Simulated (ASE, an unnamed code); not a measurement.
HfB2 (AlB2 type), cell Hf36B72, with the crystal as the starting point [in the CHGNet run: it stayed crystalline; mean temperature 306 K (target 300 K); density 11.00 g/cm³], 300 K. 6 frames were taken from MD with the machine-learned potential CHGNet 0.3.0 in ASE and computed both with the unnamed code with PBE and with the machine-learned potential CHGNet 0.3.0.

```
Property                                           Value
-----------------  -------------------------------------
plane-wave cutoff                                 420 eV
k-points                      one point, (1/4, 1/4, 1/4)
Fermi-Dirac width                               0.086 eV
spin               not polarised; no spin-orbit coupling
```

The cell was prepared with CHGNet: settle: 800 steps of 1.5 fs, 300 K, Langevin with a Berendsen-type barostat every 10 steps; hold: 300 steps, 300 K, NVT (Langevin) at the mean cell. The single k-point off the zone centre breaks the cell's symmetry and adds a spurious shear stress. A crystal that survives a few picoseconds in a small periodic cell needn't be the stable phase at this temperature. Nuclei are classical, so zero-point motion is missing. On the run's last frame a denser k-mesh moved the forces by 0.064 eV/Å rms, the static pressure by 0.02 GPa and the free energy by 1 meV/atom, which is about how far such values are converged.

How well does the machine-learned potential reproduce the DFT forces, energies and pressure here?


| Item | Result |
|---|---|
| rms force component in DFT | 0.96 eV/Å |
| rms force difference, CHGNet less DFT | 0.528 eV/Å |
| relative force difference | 55 % |
| slope of CHGNet against DFT forces | 0.47 |
| rms difference of relative energies | 1.5 meV/atom |
| spread of DFT energies over the frames | 2.9 meV/atom |
| static pressure, CHGNet less DFT | -0.37 GPa |
| force difference by element | B 0.410, Hf 0.708 eV/Å |
Forces are off by 55 % of their rms size. The potential was trained on another code's PBE and PBE+U relaxation paths of database crystals (MPtrj), so part of the difference is that of settings: a denser k-mesh moves the DFT forces of one frame by 0.064 eV/Å rms and its pressure by 0.02 GPa.
